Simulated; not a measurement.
**A computed series for BN: response to strain**

The parent structure is BN in the zinc blende structure (space group F-43m, No. 216).

```xyz
2
Lattice="0.0000 1.8049 1.8049 1.8049 0.0000 1.8049 1.8049 1.8049 0.0000" Properties=species:S:1:pos:R:3 pbc="T T T"
B      0.0000     0.0000     0.0000
N      0.9024     0.9024     0.9024
```

Cartesian axes are those of the cell as printed.

Strains are applied to the cell and any free atomic positions relax; under biaxial strain the out-of-plane vector relaxes too.

Level of theory: plane-wave PAW DFT at the r2SCAN level (unnamed code 500 eV), no SOC.

Candidates:
(a) biaxial strain +0.50 %, plane normal [001], relaxed out of plane
(b) biaxial strain +1.50 %, plane normal [001], relaxed out of plane
(c) biaxial strain +1.00 %, plane normal [001], relaxed out of plane

Notes on the quantities. in-plane stress: mean in-plane stress (compression positive).

Q: Order them by in-plane stress, lowest first.

A: (b) biaxial strain +1.50 %, plane normal [001], relaxed out of plane (-13.1 GPa), (c) biaxial strain +1.00 %, plane normal [001], relaxed out of plane (-8.9 GPa), (a) biaxial strain +0.50 %, plane normal [001], relaxed out of plane (-4.5 GPa)

No phonon test of stability was made.
